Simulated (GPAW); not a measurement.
**Quick settings and what they miss: KTaO3 (Pm-3m, 5 atoms in the cell)**

Self-consistent single point.

```
KTaO3
1.0
    4.08516     0.00000     0.00000
    0.00000     4.08516     0.00000
    0.00000     0.00000     4.08516
K Ta O
1 1 3
Direct
  0.50000   0.50000   0.50000
  0.00000   0.00000   0.00000
  0.00000   0.50000   0.00000
  0.50000   0.00000   0.00000
  0.00000   0.00000   0.50000
```

Level of theory: PBE, GPAW PAW datasets PBE (gpaw-data 1.0.1) (plane waves; GPAW).

Base settings: mode = pw; ecut = 900 eV; xc = PBE; kpts = 4 4 4; mesh shift (steps) = 0 0 0; occupations.name = fixed-uniform; nbands = -6; convergence.forces = 0.001 eV/Å; convergence.bands = -4; symmetry.symmorphic = false; symmetry.tolerance = 0.0005; maxiter = 100.

Tight run (finer mesh or higher cutoff; not a proven limit): ecut: 900 eV → 1260 eV; kpts: 4 4 4 → 6 6 6; convergence.forces: 0.001 eV/Å → default; convergence.energy: default → 3e-11 eV/electron; convergence.density: default → 3e-07 e/electron; convergence.eigenstates: default → 3e-15. It gave top of the valence band (on the code's own zero) 4.69 eV; gap on the k-point mesh 2.02 eV; pressure -7.02 GPa.

Quick runs, as changes from the base:
- A: the base itself
- B: ecut: 900 eV → 540 eV; kpts: 4 4 4 → 1 1 1; kpts_shift: 0 0 0 → 0.5 0.5 0.5; occupations.name: fixed-uniform → marzari-vanderbilt; convergence.forces: 0.001 eV/Å → default; occupations.width: default → 0.272 eV; convergence.energy: default → 3e-06 eV/electron; convergence.density: default → 9e-05 e/electron; and 1 further keys
- C: ecut: 900 eV → 540 eV; kpts: 4 4 4 → 6 6 6; occupations.name: fixed-uniform → marzari-vanderbilt; convergence.forces: 0.001 eV/Å → default; occupations.width: default → 0.5 eV; convergence.energy: default → 3e-06 eV/electron; convergence.density: default → 9e-05 e/electron; convergence.eigenstates: default → 3e-10
- D: ecut: 900 eV → 450 eV; occupations.name: fixed-uniform → fermi-dirac; occupations.width: default → 0.5 eV
- E: ecut: 900 eV → 450 eV; kpts: 4 4 4 → 2 2 2
- F: ecut: 900 eV → 720 eV; xc: PBE → LDA; kpts: 4 4 4 → 6 6 6; potentials: GPAW PAW datasets LDA (gpaw-data 1.0.1) [LDA (Perdew-Wang 92)]

Energies are extrapolated to zero smearing width, which holds to low order in the width alone.

Dashes: time of A, B, D, E, under 30 s; gap of B, left out as unsure on this mesh or at this smearing; gap of C, D, not read at the 0.5 eV smearing, whose fractional occupations blur the band edges (the crystal is no metal); energy of F, another energy zero.

Gaps are read on each run's own mesh, which may miss the band edges.

† marks runs with another functional, U, potentials or spin treatment: their distance from the tight run is not a convergence error alone.

The count of work is k-points × plane waves × bands × iterations; it is no time. Core times come from one kind of shared machine and are given to one figure; runs under 30 s give none.

The starting cell comes from a database of computed structures (which also holds hypothetical and non-ambient phases and stackings), without a prior relaxation at this level. Its lattice was rescaled by a random factor within 2.5 % of one. Spin-orbit coupling is off.

| run | energy less tight (meV/atom) | gap on the mesh less tight (eV) | count of work / tight | core time / tight (rough) |
|---|---|---|---|---|
| A | 5.1 | -0.018 | 0.17 | – |
| B | -1399.9 | – | 0.0074 | – |
| C | 151.5 | – | 0.23 | 0.3 |
| D | 573.1 | – | 0.047 | – |
| E | 759.1 | -0.394 | 0.024 | – |
| F† | – | -0.130 | 0.31 | 0.4 |

Among the runs at the tight run's level, the energy misses run from 5.1 to 1399.9 meV/atom.
